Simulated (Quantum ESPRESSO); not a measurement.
Troubleshooting Quantum ESPRESSO: a failed run on ZnCu₂GeTe₄ (I-42m, 8 atoms in the cell). The aim is a self-consistent single point with DFT, LDA (PZ), plane waves, PSlibrary PAW (LDA) pseudopotentials.

Cell that was meant: a = 7.4141 Å, b = 7.4141 Å, c = 7.4141 Å, α = 131.47°, β = 131.47°, γ = 71.06°.

Part of the input:

```fortran
    occupations = 'smearing'
    smearing = 'fd'
    degauss = 0.0073499
    nbnd = 30
/
&ELECTRONS
    conv_thr = 1.0d-9
```

Log, with long lists cut:

```
     file Zn.pz-dn-kjpaw_psl.1.0.0.UPF: wavefunction(s)  4S 3D renormalized
     file Cu.pz-dn-kjpaw_psl.1.0.0.UPF: wavefunction(s)  4S 3D renormalized
     file Te.pz-n-kjpaw_psl.1.0.0.UPF: wavefunction(s)  5S 5P renormalized

 %%%%%%%%%%%%%%%%%%%%%%%%%%%%%%%%%%%%%%%%%%%%%%%%%%%%%%%%%%%%%%%%%%%%%%%%%%%%%%
     Error in routine setup (1):
     too few bands
 %%%%%%%%%%%%%%%%%%%%%%%%%%%%%%%%%%%%%%%%%%%%%%%%%%%%%%%%%%%%%%%%%%%%%%%%%%%%%%

     stopping ...
```

Question: Read the log: what does the program object to, and what is the fix?

Answer: The fault is too few bands; here the program stops on it instead of giving results. To fix it, raise the band count or leave it to the default. The program stopped before any SCF iteration.

An input that runs soundly differs in these lines (not the only fix; some lines may just follow from the change or write a value another way):
```diff
-    nbnd = 30
```

With that input, the run converged in 12 iterations: free energy E − TS -30172.5197 eV; Fermi level (on the code's own zero) 5.41 eV; pressure -4.19 GPa; largest force (vector length) 0.154 eV/Å (DFT, LDA (PZ), plane waves, PSlibrary PAW (LDA) pseudopotentials).

On the sound input: the starting cell comes from a database of computed structures (which also holds hypothetical and non-ambient phases and stackings), without a prior relaxation at this level. Spin polarisation is off. With a pressure of about -4 GPa the cell is away from its equilibrium volume at this level. The run gives no clean gap (levels at the Fermi energy touch, overlap or are partly filled at this smearing), which alone does not show that the compound is a metal.
